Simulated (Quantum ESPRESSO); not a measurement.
# Worked example: self-consistent single point of Bi2Se3 (R-3m, 5 atoms in the cell) in Quantum ESPRESSO

Computed with PBE, GBRV 1.5 ultrasoft (PBE) pseudopotentials (plane waves; Quantum ESPRESSO).

Input as run:

```fortran
&control
   calculation = 'scf'
   prefix = 'scf'
   outdir = './work'
   pseudo_dir = './'
   verbosity = 'high'
   tprnfor = .true.
   tstress = .true.
/
&system
   ibrav = 0
   nat = 5
   ntyp = 2
   ecutwfc = 40
   ecutrho = 200
   occupations = 'smearing'
   smearing = 'fd'
   degauss = 0.00147
/
&electrons
   conv_thr = 1.0d-9
/
ATOMIC_SPECIES
Bi   208.9804  bi_pbe_v1.uspp.F.UPF
Se    78.9710  se_pbe_v1.uspp.F.UPF
ATOMIC_POSITIONS angstrom
Bi    0.000000000    0.000000000   12.177592642
Bi    0.000000000    0.000000000   18.385585358
Se    0.000000000    0.000000000    0.000000000
Se    0.000000000    0.000000000    6.592997069
Se    0.000000000    0.000000000   23.970180931
K_POINTS automatic
5 5 5  0 0 0
CELL_PARAMETERS angstrom
   2.140113948     1.235595364    10.187726000
  -2.140113948     1.235595364    10.187726000
   0.000000000    -2.471190727    10.187726000
```

Output (repeated stretches shortened):

```
     Message from routine setup:
     using ibrav=0 with symmetry is DISCOURAGED, use correct ibrav instead
     G-vector sticks info
     --------------------
     sticks:   dense  smooth     PW     G-vecs:    dense   smooth      PW
     Sum        2505    1995    619                52185    37145    6397

     bravais-lattice index     =            0
     lattice parameter (alat)  =      19.8103  a.u.
     unit-cell volume          =    1090.7828 (a.u.)^3
     number of atoms/cell      =            5
     number of atomic types    =            2
     number of electrons       =        48.00
     number of Kohn-Sham states=           29
     kinetic-energy cutoff     =      40.0000  Ry
     charge density cutoff     =     200.0000  Ry
     scf convergence threshold =      1.0E-09
     mixing beta               =       0.7000
     number of iterations used =            8  plain     mixing
     Exchange-correlation= SLA  PW   PBE  PBE
                           (   1   4   3   4   0   0   0)

     crystal axes: (cart. coord. in units of alat)
               a(1) = (   0.204148   0.117865   0.971819 )
               a(2) = (  -0.204148   0.117865   0.971819 )
               a(3) = (   0.000000  -0.235730   0.971819 )

     reciprocal axes: (cart. coord. in units 2 pi/alat)
               b(1) = (  2.449205  1.414049  0.343000 )
               b(2) = ( -2.449205  1.414049  0.343000 )
               b(3) = (  0.000000 -2.828098  0.343000 )

     ./bi_pbe_v1.uspp.F.UPF
     Pseudo is Ultrasoft + core correction, Zval = 15.0
     Using radial grid of  899 points,  6 beta functions with:
     Q(r) pseudized with  6 coefficients,  rinner =    1.000   1.000   1.000
                                                       1.000   1.000

     ./se_pbe_v1.uspp.F.UPF
     Pseudo is Ultrasoft + core correction, Zval =  6.0
     Using radial grid of  877 points,  6 beta functions with:
   [... lines left out ...]
         5        Se     tau(   5) = (   0.0000000   0.0000000   2.2865426  )

   Crystallographic axes

     site n.     atom                  positions (cryst. coord.)
         1        Bi     tau(   1) = (  0.3984400  0.3984400  0.3984400  )
         2        Bi     tau(   2) = (  0.6015600  0.6015600  0.6015600  )
         3        Se     tau(   3) = (  0.0000000  0.0000000  0.0000000  )
         4        Se     tau(   4) = (  0.2157170  0.2157170  0.2157170  )
         5        Se     tau(   5) = (  0.7842830  0.7842830  0.7842830  )

     number of k points=    19  Fermi-Dirac smearing, width (Ry)=  0.0015
                       cart. coord. in units 2pi/alat
        k(    1) = (   0.0000000   0.0000000   0.0000000), wk =   0.0160000
        k(    2) = (   0.0000000  -0.5656197   0.0685999), wk =   0.0960000
        k(    3) = (   0.0000000  -1.1312393   0.1371998), wk =   0.0960000
   [... 16 lines left out ...]

     Dense  grid:    52185 G-vectors     FFT dimensions: (  90,  90,  90)

     Smooth grid:    37145 G-vectors     FFT dimensions: (  80,  80,  80)

     Initial potential from superposition of free atoms

     starting charge      45.9997, renormalised to      48.0000

     negative rho (up, down):  8.505E-02 0.000E+00
     Self-consistent Calculation

     iteration #  1     ecut=    40.00 Ry     beta= 0.70
     Davidson diagonalization with overlap

---- Real-time Memory Report at c_bands before calling an iterative solver
           247 MiB given to the printing process from OS
           124 MiB allocation reported by mallinfo(arena+hblkhd)
------------------
     ethr =  1.00E-02,  avg # of iterations =  2.0

     negative rho (up, down):  7.660E-02 0.000E+00

     total energy              =    -501.06598961 Ry
     estimated scf accuracy    <       0.97324864 Ry

     iteration #  2     ecut=    40.00 Ry     beta= 0.70
     Davidson diagonalization with overlap

---- Real-time Memory Report at c_bands before calling an iterative solver
           309 MiB given to the printing process from OS
           154 MiB allocation reported by mallinfo(arena+hblkhd)
------------------
     ethr =  2.03E-03,  avg # of iterations =  2.9

     negative rho (up, down):  7.992E-02 0.000E+00

     total energy              =    -501.15751030 Ry
   [... lines left out ...]
     estimated scf accuracy    <       1.30447746 Ry

   [... 7 blocks of this kind left out ...]

     iteration # 11     ecut=    40.00 Ry     beta= 0.70
     Davidson diagonalization with overlap

---- Real-time Memory Report at c_bands before calling an iterative solver
           318 MiB given to the printing process from OS
           163 MiB allocation reported by mallinfo(arena+hblkhd)
------------------
     ethr =  1.68E-10,  avg # of iterations =  5.3

     negative rho (up, down):  8.119E-02 0.000E+00

     total energy              =    -501.48821515 Ry
     estimated scf accuracy    <          3.5E-09 Ry

     iteration # 12     ecut=    40.00 Ry     beta= 0.70
     Davidson diagonalization with overlap

---- Real-time Memory Report at c_bands before calling an iterative solver
           318 MiB given to the printing process from OS
           163 MiB allocation reported by mallinfo(arena+hblkhd)
------------------
     ethr =  7.30E-12,  avg # of iterations =  6.4

     negative rho (up, down):  8.119E-02 0.000E+00
     End of self-consistent calculation

          k = 0.0000 0.0000 0.0000 (  4623 PWs)   bands (ev):

   -16.9240 -16.9240 -16.9238 -16.9238 -16.9234 -16.9216 -16.9106 -16.9106
   -16.9093 -16.9093  -7.5228  -6.9899  -6.1422  -3.4075  -2.6882   4.2314
     4.3465   4.5475   4.5475   4.6334   4.6334   5.1402   5.1402   5.9199
     6.3806   7.6140   7.6140   8.1660   8.6541

     occupation numbers
     1.0000   1.0000   1.0000   1.0000   1.0000   1.0000   1.0000   1.0000
     1.0000   1.0000   1.0000   1.0000   1.0000   1.0000   1.0000   1.0000
     1.0000   1.0000   1.0000   1.0000   1.0000   1.0000   1.0000   1.0000
     0.0000   0.0000   0.0000   0.0000   0.0000

          k = 0.0000-0.5656 0.0686 (  4635 PWs)   bands (ev):

   -16.9264 -16.9257 -16.9194 -16.9181 -16.9178 -16.9178 -16.9151 -16.9130
   -16.9116 -16.9096  -7.2142  -6.7298  -6.0038  -3.6013  -3.0681   2.9559
     3.3361   3.6730   3.8848   4.3473   4.9311   5.0500   5.1205   5.5578
     7.3793   7.8509   8.1613   8.4330   8.9156

     occupation numbers
     1.0000   1.0000   1.0000   1.0000   1.0000   1.0000   1.0000   1.0000
     1.0000   1.0000   1.0000   1.0000   1.0000   1.0000   1.0000   1.0000
     1.0000   1.0000   1.0000   1.0000   1.0000   1.0000   1.0000   1.0000
     0.0000   0.0000   0.0000   0.0000   0.0000

   [... 17 blocks of this kind left out ...]

     the Fermi energy is     6.1503 ev

!    total energy              =    -501.48821515 Ry
     estimated scf accuracy    <          3.5E-10 Ry
     smearing contrib. (-TS)   =      -0.00000001 Ry
     internal energy E=F+TS    =    -501.48821515 Ry

     The total energy is F=E-TS. E is the sum of the following terms:
     one-electron contribution =    -159.28511936 Ry
     hartree contribution      =     103.15289675 Ry
     xc contribution           =    -218.06254124 Ry
     ewald contribution        =    -227.29345130 Ry

     convergence has been achieved in  12 iterations

     negative rho (up, down):  8.119E-02 0.000E+00

     Forces acting on atoms (cartesian axes, Ry/au):

     atom    1 type  1   force =     0.00000000    0.00000000    0.00535694
     atom    2 type  1   force =    -0.00000000    0.00000000   -0.00535694
     atom    3 type  2   force =     0.00000000    0.00000000    0.00000000
     atom    4 type  2   force =     0.00000000    0.00000000    0.01914217
     atom    5 type  2   force =     0.00000000    0.00000000   -0.01914217

     Total force =     0.028111     Total SCF correction =     0.000048

     negative rho (up, down):  8.119E-02 0.000E+00
          total   stress  (Ry/bohr**3)                   (kbar)     P=      -33.30
  -0.00022962   0.00000000  -0.00000000          -33.78        0.00       -0.00
   0.00000000  -0.00022962   0.00000000            0.00      -33.78        0.00
   0.00000000   0.00000000  -0.00021992            0.00        0.00      -32.35

   JOB DONE.
```

The run converged in 12 iterations.

The starting cell comes from a database of computed structures (which also holds hypothetical and non-ambient phases and stackings), without a prior relaxation at this level. Its lattice was rescaled by a random factor within 2.5 % of one. With a pressure of about -3 GPa the cell is away from its equilibrium volume at this level.

Cost on one core of a shared machine: roughly 7 min.
